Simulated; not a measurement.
NbN: isotropic strain −3.01 %

Consider NbN in the rock salt structure (space group Fm-3m, No. 225; a = 4.412 Å; relaxed with 0.1 eV smearing).

Perturbation: an isotropic linear strain of −3.01 %, atoms relaxed at fixed cell.

Calculations: r2SCAN (PAW, without spin-orbit coupling). k-mesh 23×23×23 (Γ-centred); smearing 0.1 eV (Fermi–Dirac).

```json
[
 {"quantity": "volume per atom", "base": "10.73 Å³", "changed": "9.79 Å³", "shift": "-0.94 Å³"},
 {"quantity": "space group", "base": "Fm-3m (No. 225)", "changed": "Fm-3m (No. 225)", "shift": "–"},
 {"quantity": "shortest interatomic distance", "base": "2.206 Å", "changed": "2.140 Å", "shift": "-0.066 Å"},
 {"quantity": "energy relative to the base (free energy F)", "base": "0 meV/atom", "changed": "+98 meV/atom", "shift": "+98 meV/atom"},
 {"quantity": "band gap", "base": "zero", "changed": "zero", "shift": "–"}
]
```

Final structure:

```xyz
2
Lattice="0.0000 2.1395 2.1395 2.1395 0.0000 2.1395 2.1395 2.1395 0.0000" Properties=species:S:1:pos:R:3 pbc="T T T"
N      0.0000     0.0000     0.0000
Nb     2.1395     2.1395     2.1395
```

Cost of the whole job for the changed cell (relaxation, final SCF and bands): about 50 core-seconds (a rough figure).

Relaxations keep the symmetry of their start, so a distortion to a lower symmetry or another phase is not found.
